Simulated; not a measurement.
**Ge: uniaxial stress, 2 GPa compression along z**

The parent structure is Ge in the diamond structure (space group Fd-3m, No. 227; a = 5.6762 Å). Axes: x, y, z lie along the cube axes.

One thing is altered: uniaxial stress, 2 GPa compression along z; all other stress components relax to zero.

Computed with PBEsol, without spin-orbit coupling. Settings: 14×14×14 k-points, 0.05 eV Fermi–Dirac smearing.

The volume per atom drops by 0.22 Å³ (22.86 Å³ → 22.64 Å³) and the energy grows by 3.3 meV/atom. The strain response (xx, yy, zz) is (+0.67, +0.67, −2.29) % (rough).

Final structure:

```
Ge
1.0
    0.00000     2.85701     2.77317
    2.85701     0.00000     2.77317
    2.85701     2.85701     0.00000
Ge
2
Direct
  0.50000   0.50000   0.50000
  0.75000   0.75000   0.75000
```

Without a gap, meshes like the base's 14×14×14 leave anisotropic stresses uncertain by several tenths of a GPa, and small strain energies with them. Beyond what the load breaks, stability against distortions was not tested. The zero or small gap of Ge can change with the level of theory.
